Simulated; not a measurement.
Start of a relaxation of Cu2CdSn(S,Se)4 alloy cell CdCu2SnS2Se2 (kesterite start), prepared with a machine-learned potential:

```
CELL_PARAMETERS angstrom
      5.73209     0.00000     0.00000
      0.00000     5.73209     0.00000
      0.00000     0.00000    11.47623
ATOMIC_POSITIONS crystal
  Cu 0.00000 0.00000 0.00000
  Cu 0.50000 0.50000 0.50000
  Cu 0.00000 0.50000 0.22920
  Cu 0.50000 0.00000 0.77081
  Cd 0.50000 0.00000 0.23475
  Cd 0.00000 0.50000 0.76525
  Sn 0.00000 0.00000 0.50000
  Sn 0.50000 0.50000 0.00000
  S  0.22232 0.74272 0.11362
  Se 0.71807 0.24397 0.63073
  Se 0.24397 0.28193 0.36927
  S  0.74272 0.77768 0.88638
  Se 0.28193 0.75603 0.63073
  S  0.77768 0.25728 0.11362
  S  0.25728 0.22232 0.88638
  Se 0.75603 0.71807 0.36927
```

Calculation: PBE (plane waves to 420 eV, PAW). Spin–orbit coupling is left out. Its k-point mesh 4×4×2, Fermi–Dirac width 0.01 eV.

Held fixed: nothing of the cell; free forces relaxed under 0.03 eV/Å.

Problem. What does it relax into, and how much energy is released?

Solution. The energy falls by 0.025 eV, and the end has space group P-4, which the start had and the run cannot lower.

```
CELL_PARAMETERS angstrom
      5.71711     0.00000     0.00000
      0.00000     5.71711     0.00000
      0.00000     0.00000    11.53133
ATOMIC_POSITIONS crystal
  Cu 0.00000 0.00000 0.00000
  Cu 0.50000 0.50000 0.50000
  Cu 0.00000 0.50000 0.22874
  Cu 0.50000 0.00000 0.77126
  Cd 0.50000 0.00000 0.24097
  Cd 0.00000 0.50000 0.75903
  Sn 0.00000 0.00000 0.50000
  Sn 0.50000 0.50000 0.00000
  S  0.22340 0.74484 0.11607
  Se 0.71292 0.24238 0.63056
  Se 0.24238 0.28708 0.36944
  S  0.74484 0.77660 0.88393
  Se 0.28708 0.75762 0.63056
  S  0.77660 0.25516 0.11607
  S  0.25516 0.22340 0.88393
  Se 0.75762 0.71292 0.36944
```
